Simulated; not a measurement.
Unnamed-code run on BaF₂ (P1, 3 atoms in the cell): self-consistent single point.

Level of theory: PBE (plane waves, PAW; the unnamed code).

The change in words: atoms moved at random. Reference geometry:
```
BaF2
1.0
    0.00000     3.10000     3.10000
    3.10000     0.00000     3.10000
    3.10000     3.10000     0.00000
Ba F
1 2
Direct
  0.00000   0.00000   0.00000
  0.25000   0.25000   0.25000
  0.75000   0.75000   0.75000
```

Reference input (self-consistent single point, DFT, PBE, plane waves, default PAW files): kpoints.mp_grid.grid = 6 6 6; hamiltonian.xc = pbe; hamiltonian.pseudopotentials = {kind: paw} (the program's default PAW files); scf.occupations.method = fermi_dirac; scf.occupations.width = 0.01 eV. This run's input differs from it in these lines:

Unnamed-code input:
```diff
@@ -6,5 +6,5 @@
   atoms:
-    - { symbol: Ba, position: [0.000000, 0.000000, 0.000000] }
-    - { symbol: F, position: [0.250000, 0.250000, 0.250000] }
-    - { symbol: F, position: [0.750000, 0.750000, 0.750000] }
+    - { symbol: Ba, position: [-0.003137, -0.002715, 0.011614] }
+    - { symbol: F, position: [0.241279, 0.256781, 0.248878] }
+    - { symbol: F, position: [0.761858, 0.745934, 0.739508] }
 kpoints:
```

Log, with long lists cut:

```
SCF iter   1: F=—  HF=-7572.390543 eV  |F-HF|=—  |Δ(HF+E_count)|=         —  Δρ=6.51e-4  dr2=2.08e-4  ethr=1.77e-3  ⟨swp⟩=8.3  Hψ=13032  notcnv=0
all-band conjugate gradients solve this SCF's bands
preconditioner: auto → none
SCF iter   2: F=—  HF=-7572.391140 eV  |F-HF|=—  |Δ(HF+E_count)|=   5.96e-4  Δρ=9.61e-4  dr2=3.74e-4  ethr=8.65e-7  ⟨swp⟩=2.6  Hψ=4586  notcnv=0
SCF iter   3: F=—  HF=-7572.391094 eV  |F-HF|=—  |Δ(HF+E_count)|=   4.56e-5  Δρ=2.63e-4  dr2=2.87e-5  ethr=8.65e-7  ⟨swp⟩=2.0  Hψ=2763  notcnv=0
SCF iter   4: F=—  HF=-7572.391252 eV  |F-HF|=—  |Δ(HF+E_count)|=   1.58e-4  Δρ=1.55e-4  dr2=1.25e-5  ethr=1.19e-7  ⟨swp⟩=2.5  Hψ=3522  notcnv=0
SCF iter   5: F=—  HF=-7572.391250 eV  |F-HF|=—  |Δ(HF+E_count)|=   1.91e-6  Δρ=6.72e-5  dr2=2.18e-6  ethr=5.22e-8  ⟨swp⟩=2.6  Hψ=2470  notcnv=0
SCF iter   6: F=—  HF=-7572.391249 eV  |F-HF|=—  |Δ(HF+E_count)|=   4.08e-7  Δρ=2.71e-5  dr2=3.80e-7  ethr=9.10e-9  ⟨swp⟩=2.5  Hψ=2341  notcnv=0
SCF iter   7: F=-7572.391249 eV  HF=-7572.391249 eV  |F-HF|=8.54e-8  |Δ(HF+E_count)|=   7.68e-8  Δρ=1.36e-5  dr2=9.65e-8  ethr=4.17e-10  ⟨swp⟩=3.0  Hψ=6785  notcnv=0
SCF 1 converged in 7 iterations: F = -7572.391249 eV  dr2 = 9.65e-8
Free energy (F): -7572.391249 eV
Internal energy: -7572.391249 eV  (E = F + TS)
E sigma→0 (E₀):  -7572.391249 eV
Fermi energy:    6.547452 eV
--- Forces (eV/Å), atoms counted from 1 ---
  atom   1  Ba    -0.14121258    -0.15109389     0.09908864
  atom   2  F     -0.05869330     0.13307397     0.01636102
  atom   3  F      0.19991816     0.01802781    -0.11545565
--- Stress (GPa, compression-positive) ---
        1.413066       0.253221       0.177900
        0.253221       1.402848      -0.456439
        0.177900      -0.456439       1.410238
  P = ⅓ Tr σ = 1.4087 GPa (14.087 kbar)
  The stress holds the Pulay correction. Without it, at fixed plane waves, as pw.x and ABINIT print it: P = 1.0181 GPa
```

The run converged in 7 iterations. Against the reference run the free energy goes up by 4.4 meV/atom, the pressure goes from 1.27 to 1.41 GPa, the largest force goes from 0.000 to 0.232 eV/Å and the gap on the mesh goes from 6.851 to 6.837 eV.

The starting cell has typed, rounded lattice constants, without a prior relaxation at this level. For this run, on top of that: atoms moved at random. The unnamed code's pressure includes its estimate of the finite-basis (Pulay) stress.
